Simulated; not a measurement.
Starting geometry of a relaxation of a model of amorphous Ga24O37Na2, as a machine-learned potential (CHGNet) left it. It is a model cell: composition and starting density were chosen by hand, and all elements were melted together.

```xyz
63
Lattice="9.2375 0.0000 0.0000 0.0000 9.2375 0.0000 0.0000 0.0000 9.2375" Properties=species:S:1:pos:R:3 pbc="T T T"
Ga     1.2621     7.7500     5.4322
Ga     6.9525     8.3085     8.8843
Ga     4.8223     7.5122     6.6338
Ga     4.0356     2.9291     2.8872
Ga     9.2040     0.9745     2.0052
Ga     8.4852     5.4797     5.8159
Ga     5.4540     7.5433     1.9182
Ga     3.5076     5.6883     3.8202
Ga     8.8347     3.7415     0.5613
Ga     6.2263     0.8941     3.6836
Ga     3.1142     5.8653     8.6987
Ga     6.2860     1.4185     6.6720
Ga     0.2769     6.7451     8.6065
Ga     6.2851     1.9256     0.6583
Ga     8.1022     7.7191     3.6512
Ga     1.5369     3.4544     6.5132
Ga     5.3801     4.3624     5.6675
Ga     6.6181     5.3201     8.5206
Ga     3.5960     9.1792     9.1576
Ga     0.8935     3.7482     3.4474
Ga     3.9554     3.1147     8.4565
Ga     3.4807     1.2025     5.8216
Ga     9.2337     1.2120     5.2560
Ga     1.9408     7.5757     2.0908
O      8.8188     8.6158     5.1215
O      4.7168     4.9505     8.7323
O      0.2113     2.2022     6.7630
O      8.6109     5.1582     8.5670
O      6.9370     3.6343     0.3821
O      5.3167     8.9538     0.6658
O      4.3094     6.0214     5.5742
O      7.2289     1.5946     5.1006
O      2.3816     4.1651     8.0592
O      6.7132     6.6639     0.8752
O      8.7867     8.3647     8.8290
O      0.3522     2.0810     0.6229
O      6.8456     0.9787     8.3437
O      2.6594     4.1675     2.9544
O      4.4829     2.4969     1.0416
O      2.4064     9.1575     1.2909
O      0.6331     4.4106     5.1722
O      9.0959     4.5003     2.1972
O      6.3957     7.1574     7.5132
O      1.9559     6.9021     3.9186
O      6.9482     4.7420     6.5844
O      5.1037     4.2780     3.8111
O      0.0804     8.3550     2.3727
O      5.0051     0.0649     6.0915
O      0.5659     1.8747     3.5797
O      4.4457     1.3863     3.8043
O      1.9584     0.1606     5.7419
O      7.2482     1.3546     2.1638
O      2.9204     2.9024     5.4492
O      3.8714     6.7512     2.2885
O      1.7073     6.4080     0.5541
O      3.5047     7.5880     7.9901
O      7.7665     6.0675     4.2487
O      3.3130     1.3578     7.9775
O      5.1497     2.8963     6.8664
O      6.3005     8.2795     3.4131
O      0.6119     6.5663     6.7091
Na     6.9303     4.8467     2.5395
Na     0.9712     0.7500     8.2189
```

Method: PBE, scalar-relativistic without spin-orbit coupling (plane waves to 420 eV, PAW). Sampling: the zone centre alone; Fermi-Dirac width 0.02 eV; no spin polarisation. The cell may change its shape at fixed volume.

Neighbours within Ga-Ga 2.68 Å, Ga-O 2.36 Å, Ga-Na 3.17 Å, O-O 1.58 Å, O-Na 2.78 Å, Na-Na 3.65 Å count as bonded. Two cations that share two anions don't count as bonded, nor two that share one unless they lie closer than Ga-Ga 2.61 Å, Ga-Na 3.08 Å, Na-Na 3.55 Å.

What does the relaxation do?

The energy falls by 9 meV/atom in 20 steps, and the largest force component goes from 0.34 to 0.024 eV/Å. The run converged. Stress components of up to 1.4 GPa stay. Mean coordination at one set of cut-offs (metal atoms count anions alone where O, N, F or Cl are present): Ga 4.33 to 4.33, O 3.08 to 3.08, Na 5.00 to 5.00.

Which 6 atoms move most, and how (Å, apart from the cell's own change and a common shift)?


```
atom     dx     dy     dz
----  -----  -----  -----
O51    0.95  -0.80   0.02
O53   -0.16  -0.29  -0.16
O25    0.29   0.15   0.01
Ga23  -0.19   0.20  -0.08
Ga3   -0.25   0.12  -0.06
O44   -0.13  -0.15  -0.11
```
